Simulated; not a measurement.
**MoS2, response to strain**

Start from MoS2 in the 3R-MoS2 type structure (space group R3m, No. 160; layered, stacked along the Cartesian z axis).

```
MoS2
1.0
    1.58770     0.91666     6.19534
   -1.58770     0.91666     6.19534
    0.00000    -1.83332     6.19534
Mo S
1 2
Direct
  0.00000   0.00000   0.00000
  0.75029   0.75029   0.75029
  0.58300   0.58300   0.58300
```

Cartesian axes are those of the cell as printed.

Strains are applied to the cell and any free atomic positions relax; under biaxial strain the out-of-plane vector relaxes too.

Computed with r2SCAN+rVV10, PAW, 500 eV (spin-orbit coupling left out), earlier PAW set.

| biaxial strain, plane normal [001], relaxed out of plane (%) | out-of-plane strain (%) |
|---|---|
| -2.91 | 1.76 |
| -2.36 | 1.42 |
| -1.04 | ? |
| -0.99 | 0.59 |
| -0.85 | 0.51 |
| -0.54 | 0.32 |
| 0 | 0.00 |

### Question
Fit ε⊥ = −νε + γε² (strains in %) to the rows shown and predict the withheld row.

### Answer
Least squares on the printed values gives ν = 0.59 (the biaxial Poisson response) and γ = 0.004 (largest residual 0.00 %); this predicts 0.62 %, and the run gives 0.62 %, in agreement.

Whether these cells are dynamically stable was not tested.
